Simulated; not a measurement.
## Response to strain in Cu3Au

Take Cu3Au in the Cu3Au type structure (space group Pm-3m, No. 221; relaxed with 0.1 eV smearing) as the base.

```xyz
4
Lattice="3.7346 0.0000 0.0000 0.0000 3.7346 0.0000 0.0000 0.0000 3.7346" Properties=species:S:1:pos:R:3 pbc="T T T"
Cu     0.0000     1.8673     1.8673
Cu     1.8673     1.8673     0.0000
Cu     1.8673     0.0000     1.8673
Au     0.0000     0.0000     0.0000
```

Cartesian axes are those of the cell as printed.

Strains are applied to the cell and any free atomic positions relax; under biaxial strain the out-of-plane vector relaxes too; under stress the whole cell relaxes.

All numbers come from Kohn–Sham DFT with the r2SCAN functional, run with PAW and 500 eV plane waves, no spin-orbit coupling.

Notes on the quantities. pressure: mean of the normal stresses, compression positive; energy relative to the base: free energy F.

```tsv
case	pressure	shortest interatomic distance	space group	energy relative to the base
base	0.0 GPa	2.641 Å	Pm-3m (No. 221)	0 meV/atom
biaxial strain −0.22 %, plane normal [001], relaxed out of plane	0.2 GPa	2.635 Å	P4/mmm (No. 123)	+0.1 meV/atom
biaxial strain +1.60 %, plane normal [001], relaxed out of plane	-1.4 GPa	2.633 Å	P4/mmm (No. 123)	+2.8 meV/atom
isotropic strain −2.72 %	16.6 GPa	2.569 Å	Pm-3m (No. 221)	+49 meV/atom
isotropic strain +0.71 %	-3.2 GPa	2.660 Å	Pm-3m (No. 221)	+2.9 meV/atom
isotropic strain +0.98 %	-4.4 GPa	2.667 Å	Pm-3m (No. 221)	+5.4 meV/atom
isotropic strain +2.41 %	-9.5 GPa	2.704 Å	Pm-3m (No. 221)	+31 meV/atom
uniaxial strain ε_xx = −1.26 %	2.1 GPa	2.624 Å	P4/mmm (No. 123)	+1.3 meV/atom
uniaxial strain ε_zz = +0.97 %	-1.5 GPa	2.641 Å	P4/mmm (No. 123)	+0.8 meV/atom
uniaxial stress, 5 GPa compression along z	–	2.582 Å	P4/mmm (No. 123)	+31 meV/atom
```

Stability under load was not tested beyond the relaxation. The final runs are not spin-polarised.
